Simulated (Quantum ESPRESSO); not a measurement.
# Quantum ESPRESSO run on Zn (P6_3/mmc, 4 atoms in the cell): self-consistent single point

Method of the run: PBE, PSlibrary PAW (PBE) pseudopotentials (plane waves; Quantum ESPRESSO 7.5).

This input was run:

```fortran
&control
 calculation = 'scf'
 outdir = './tmp'
 pseudo_dir = './'
 tprnfor = .true.
 tstress = .true.
/
&system
 ibrav = 4
 celldm(1) = 5.1924075230
 celldm(3) = 3.217507004322
 nat = 4
 ntyp = 1
 ecutwfc = 50
 ecutrho = 300
 occupations = 'smearing'
 smearing = 'marzari-vanderbilt'
 degauss = 0.0036749
/
&electrons
 conv_thr = 1.0d-10
 mixing_beta = 0.4
/
ATOMIC_SPECIES
Zn    65.3800  Zn.pbe-dn-kjpaw_psl.1.0.0.UPF
ATOMIC_POSITIONS crystal
Zn    0.0000000000    0.0000000000    0.0000000000
Zn    0.0000000000    0.0000000000    0.5000000000
Zn    0.3333333333    0.6666666667    0.2500000000
Zn    0.6666666667    0.3333333333    0.7500000000
K_POINTS automatic
9 9 3  0 0 0
```

Output (repeated stretches shortened):

```
     file Zn.pbe-dn-kjpaw_psl.1.0.0.UPF: wavefunction(s)  4S 3D renormalized
     G-vector sticks info
     --------------------
     sticks:   dense  smooth     PW     G-vecs:    dense   smooth      PW
     Sum         559     367    121                34299    18681    3281

     bravais-lattice index     =            4
     lattice parameter (alat)  =       5.1924  a.u.
     unit-cell volume          =     390.0825 (a.u.)^3
     number of atoms/cell      =            4
     number of atomic types    =            1
     number of electrons       =        48.00
     number of Kohn-Sham states=           29
     kinetic-energy cutoff     =      50.0000  Ry
     charge density cutoff     =     300.0000  Ry
     scf convergence threshold =      1.0E-10
     mixing beta               =       0.4000
     number of iterations used =            8  plain     mixing
     Exchange-correlation= SLA  PW   PBX  PBC
                           (   1   4   3   4   0   0   0)

     crystal axes: (cart. coord. in units of alat)
               a(1) = (   1.000000   0.000000   0.000000 )
               a(2) = (  -0.500000   0.866025   0.000000 )
               a(3) = (   0.000000   0.000000   3.217507 )

     reciprocal axes: (cart. coord. in units 2 pi/alat)
               b(1) = (  1.000000  0.577350 -0.000000 )
               b(2) = (  0.000000  1.154701  0.000000 )
               b(3) = (  0.000000 -0.000000  0.310800 )

     ./Zn.pbe-dn-kjpaw_psl.1.0.0.UPF
     Pseudo is Projector augmented-wave + core cor, Zval = 12.0
     Shape of augmentation charge: PSQ
     Using radial grid of 1201 points,  6 beta functions with:
     Q(r) pseudized with 0 coefficients

     atomic species   valence    mass     pseudopotential
     Zn               12.00    65.38000     Zn( 1.00)

     24 Sym. Ops., with inversion, found (12 have fractional translation)

   Cartesian axes

     site n.     atom                  positions (alat units)
         1        Zn     tau(   1) = (   0.0000000   0.0000000   0.0000000  )
         2        Zn     tau(   2) = (   0.0000000   0.0000000   1.6087535  )
         3        Zn     tau(   3) = (  -0.0000000   0.5773503   0.8043768  )
         4        Zn     tau(   4) = (   0.5000000   0.2886751   2.4131303  )

     number of k points=    24  Marzari-Vanderbilt smearing, width (Ry)=  0.0037
                       cart. coord. in units 2pi/alat
        k(    1) = (   0.0000000   0.0000000   0.0000000), wk =   0.0082305
        k(    2) = (   0.0000000   0.0000000   0.1035999), wk =   0.0164609
        k(    3) = (   0.0000000   0.1283001   0.0000000), wk =   0.0493827
   [... 21 lines left out ...]

     Dense  grid:    34299 G-vectors     FFT dimensions: (  30,  30,  96)

     Smooth grid:    18681 G-vectors     FFT dimensions: (  24,  24,  80)

     Initial potential from superposition of free atoms

     starting charge      47.9857, renormalised to      48.0000

     Self-consistent Calculation

     iteration #  1     ecut=    50.00 Ry     beta= 0.40
     Davidson diagonalization with overlap
     ethr =  1.00E-02,  avg # of iterations =  2.9

     Threshold (ethr) on eigenvalues was too large:
     Diagonalizing with lowered threshold

     Davidson diagonalization with overlap
     ethr =  1.58E-05,  avg # of iterations =  7.8

     total energy              =    -974.86980961 Ry
     estimated scf accuracy    <       0.00678834 Ry

     iteration #  2     ecut=    50.00 Ry     beta= 0.40
     Davidson diagonalization with overlap
     ethr =  1.41E-05,  avg # of iterations =  2.0

     total energy              =    -974.87081202 Ry
     estimated scf accuracy    <       0.00195359 Ry

     iteration #  3     ecut=    50.00 Ry     beta= 0.40
     Davidson diagonalization with overlap
     ethr =  4.07E-06,  avg # of iterations =  1.1

     total energy              =    -974.87102762 Ry
     estimated scf accuracy    <       0.00055625 Ry

   [... 7 blocks of this kind left out ...]

     iteration # 11     ecut=    50.00 Ry     beta= 0.40
     Davidson diagonalization with overlap
     ethr =  1.60E-12,  avg # of iterations =  3.7

     total energy              =    -974.87106804 Ry
     estimated scf accuracy    <          1.7E-10 Ry

     iteration # 12     ecut=    50.00 Ry     beta= 0.40
     Davidson diagonalization with overlap
     ethr =  3.64E-13,  avg # of iterations =  2.3

     End of self-consistent calculation

          k = 0.0000 0.0000 0.0000 (  2323 PWs)   bands (ev):

     1.0730   2.8135   2.8187   3.3352   4.1449   4.1449   4.1526   4.1526
     4.1827   4.2586   4.2586   4.2659   4.2659   4.2870   4.2875   4.4902
     4.4902   4.6270   4.6270   4.7136   4.7136   4.8750   4.8750   8.8179
    10.7581  19.7286  19.7294  27.1350  27.1351

          k = 0.0000 0.0000 0.1036 (  2312 PWs)   bands (ev):

     1.2945   1.9338   3.2902   3.3414   4.1329   4.1620   4.1686   4.1686
     4.1716   4.1716   4.2271   4.2271   4.2326   4.2326   4.5265   4.5265
     4.5887   4.5887   4.7690   4.7690   4.8442   4.8442   5.2947   7.1484
    12.8650  16.0875  23.7097  27.3060  27.3062

   [... 22 blocks of this kind left out ...]

     the Fermi energy is    11.8090 ev

!    total energy              =    -974.87106804 Ry
     estimated scf accuracy    <          5.2E-12 Ry
     smearing contrib. (-TS)   =      -0.00005376 Ry
     internal energy E=F+TS    =    -974.87101428 Ry

     The total energy is F=E-TS. E is the sum of the following terms:
     one-electron contribution =    -221.30081125 Ry
     hartree contribution      =     178.40887043 Ry
     xc contribution           =    -188.80928962 Ry
     ewald contribution        =    -361.41537892 Ry
     one-center paw contrib.   =    -381.75440491 Ry

     convergence has been achieved in  12 iterations

     Forces acting on atoms (cartesian axes, Ry/au):

     atom    1 type  1   force =     0.00000000    0.00000000    0.00000000
   [... zero for the other atoms too ...]

     Total force =     0.000000     Total SCF correction =     0.000000

          total   stress  (Ry/bohr**3)                   (kbar)     P=       10.33
   0.00007882  -0.00000000   0.00000000           11.60       -0.00        0.00
  -0.00000000   0.00007882  -0.00000000           -0.00       11.60       -0.00
   0.00000000   0.00000000   0.00005304            0.00        0.00        7.80

   JOB DONE.
```

The run converged in 12 iterations.

The starting cell was generated: these elements placed on a structure prototype, without a prior relaxation; it need not be a known phase or ordering of this composition. Its lattice was rescaled by a random factor within 2.5 % of one.

Cost on one core of a shared machine: roughly 40 s.
